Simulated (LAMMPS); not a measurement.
LAMMPS 22 Jul 2025, classical MD, Tersoff (Ge.tersoff): Ge, 5832 atoms.

```json
{
 "task": "MD, nve",
 "potential": "Tersoff, Ge.tersoff",
 "copies_of_the_repeat_unit": "9×9×9",
 "shape (slab and sphere leave vacuum in the box)": "bulk",
 "steps": "2000",
 "timestep": "1 fs",
 "thermo": "50",
 "newton": "on (default)",
 "atom_modify sort (bins of 2 Å where set)": "1000 (default)",
 "comm_style": "brick (default)",
 "box": "50.9 × 50.9 × 50.9 Å",
 "start": "generated diamond lattice, warmed in an untimed run"
}
```

All runs start from one configuration, warmed at this fixed volume for 1000 steps under a thermostat at 300 K. The run at a skin of 2 Å has a mean temperature of 301 K and a mean pressure of -3.6 GPa. This potential was fitted for germanene, a single sheet, and is used here on the bulk crystal, so the pressure isn't one to expect of real germanium.

Each setting ran once; only counts and results are compared.

With neigh_modify every 1 delay 0 check yes, skins of 0.1, 0.3, 0.5, 1, 1.5, 2, 3 Å were run. Further schedules:
- skin 2 Å, every 20 delay 0 check no
- skin 1 Å, every 10 delay 0 check yes
- skin 2 Å, every 10 delay 0 check yes
- skin 1 Å, every 100 delay 0 check no
- skin 0.3 Å, every 1 delay 10 check yes
- skin 1 Å, every 1 delay 10 check yes
- skin 1 Å, every 20 delay 0 check no

A schedule rebuilds too seldom if it shows a dangerous build, rebuilds less often than the check at every step does at that skin, or fails.

Q: Which schedules can miss pairs here, and how do rebuilds depend on the skin?

A: With the check at every step the rebuilds are 315 at 0.1 Å, 107 at 0.3 Å, 61 at 0.5 Å, 0 at 1 Å, 0 at 1.5 Å, 0 at 2 Å, 0 at 3 Å. No further schedule rebuilds too seldom in this run.

| setting | rebuilds | dangerous builds | list entries an atom | change of the total energy (meV/atom) |
|---|---|---|---|---|
| skin 0.1 Å, every 1 delay 0 check yes | 315 | — | 4.00 | under 0.001 |
| skin 0.3 Å, every 1 delay 0 check yes | 107 | — | 4.00 | under 0.001 |
| skin 0.5 Å, every 1 delay 0 check yes | 61 | — | 4.00 | under 0.001 |
| skin 1 Å, every 1 delay 0 check yes | 0 | — | 15.0 | under 0.001 |
| skin 1.5 Å, every 1 delay 0 check yes | 0 | — | 17.3 | under 0.001 |
| skin 2 Å, every 1 delay 0 check yes | 0 | — | 28.0 | under 0.001 |
| skin 3 Å, every 1 delay 0 check yes | 0 | — | 36.3 | under 0.001 |
| skin 2 Å, every 20 delay 0 check no | 100 | not counted | 28.0 | under 0.001 |
| skin 1 Å, every 10 delay 0 check yes | 0 | 0 | 15.0 | under 0.001 |
| skin 2 Å, every 10 delay 0 check yes | 0 | 0 | 28.0 | under 0.001 |
| skin 1 Å, every 100 delay 0 check no | 20 | not counted | 15.0 | under 0.001 |
| skin 0.3 Å, every 1 delay 10 check yes | 107 | 0 | 4.00 | under 0.001 |
| skin 1 Å, every 1 delay 10 check yes | 0 | 0 | 15.0 | under 0.001 |
| skin 1 Å, every 20 delay 0 check no | 100 | not counted | 15.0 | under 0.001 |

List entries are as LAMMPS prints them (Ave neighs/atom).
